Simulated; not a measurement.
zinc blende BAs, (001) cell, on its own PBE lattice.

```yaml
crystal:
  lattice:
    - [3.40104, 0.00000, 0.00000]
    - [0.00000, 3.40104, 0.00000]
    - [0.00000, 0.00000, 4.80885]
  atoms:
    - { symbol: B, position: [0.00000, 0.00000, 0.00000] }
    - { symbol: As, position: [0.50000, 0.00000, 0.25000] }
    - { symbol: B, position: [0.50000, 0.50000, 0.50000] }
    - { symbol: As, position: [0.00000, 0.50000, 0.75000] }
```

Values marked by level come from PBE (plane waves to 420 eV, PAW); PBE with spin-orbit coupling (plane waves to 420 eV, PAW); HSE06 (plane waves to 420 eV, PAW). Geometries and values that name no level are of the first. Values not marked SOC have no spin–orbit coupling; PBE gaps are too small against experiment. Its k-point mesh 9×9×7, Fermi–Dirac width 0.01 eV. HSE06 ran on meshes of its own (6×6×4); its edges and gaps are taken over the mesh and over extra points off it, mostly where PBE has its edges.

All levels ran on one geometry.

```json
[
 {"level": "PBE", "mesh": "9×9×7", "gap (eV)": "1.20", "valence edge over the mean potential (eV)": "4.09", "conduction edge (eV)": "5.29"},
 {"level": "HSE06", "mesh": "6×6×4", "gap (eV)": "___", "valence edge over the mean potential (eV)": "___", "conduction edge (eV)": "___"},
 {"level": "PBE+SOC", "mesh": "9×9×7", "gap (eV)": "1.14", "valence edge over the mean potential (eV)": "4.15", "conduction edge (eV)": "5.29"}
]
```

Q: Complete the blanks.

A: 
- HSE06, gap (eV): 1.84
- HSE06, valence edge over the mean potential (eV): 3.71
- HSE06, conduction edge (eV): 5.55

Q: How far does the split-off band lie under the valence top at Γ?

A: 0.21 eV (PBE+SOC).
